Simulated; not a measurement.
**InSb: Cr on a In site, symmetric start**

Base system: a 16-atom supercell of InSb in the zinc blende structure (space group F-43m, No. 216; a = 6.519 Å) at its relaxed geometry.

One thing is altered: a neutral Cr on a In site, symmetric start, atoms relaxed at fixed cell.

Computed with PBEsol, no SOC. k-mesh 5×5×5 (Γ-centred); smearing 0.05 eV (Fermi–Dirac).

The pressure goes from zero to -1.2 GPa and the energy gained by relaxation amounts to 0.28 eV. The mean distance from the defect site to its nearest host atoms falls by 0.155 Å, from 2.82 Å to 2.67 Å.

Other magnetic orders, which the real material may have, were not ruled out. In so small a cell the defect repeats every few ångströms: this is an ordered compound, not a dilute defect. The defect started on the symmetric site and kept its symmetry, so it may sit on a saddle. Spin-polarised in the final run: Cr on a In site; the other runs are not. The defect cell is spin-polarised and ends with 3.2 μB, a fractional moment that hangs on the mesh and smearing.
